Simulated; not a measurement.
Start from ZnCu2GeS4 (space group I-4, No. 82; a = 5.3598 Å, c = 10.6502 Å).

(Cell as relaxed with PBE.)

Levels (PAW): PBE (420 eV, no spin-orbit coupling); PBEsol (420 eV, no spin-orbit coupling).

Each level relaxes its own structure.

```
base                      PBE    PBEsol
-------------------  --------  --------
volume per atom      19.12 Å³  18.18 Å³
lattice parameter a   5.360 Å   5.267 Å
band gap              0.47 eV   0.60 eV
```

Perturbation: Ga takes the place of Zn on all its sites, then cell and atoms are relaxed.

```tsv
quantity	PBE	PBEsol
c/a ratio	2.002	2.006
band gap	zero	zero
shortest interatomic distance	2.300 Å	2.254 Å
```

PBE's c/a ratio lies 0.0032 below PBEsol's; PBE's shortest interatomic distance lies 0.046 Å above PBEsol's (2.0 %); the two agree on the band gap. Neither level is exact; PBEsol is the comparison here, not a measurement.

Stability against distortions was not tested. As relaxed here, GaCu2GeS4 is a hypothetical phase, not in the database extracts checked. All final runs are without spin polarisation. An odd electron count without spin: GaCu2GeS4.
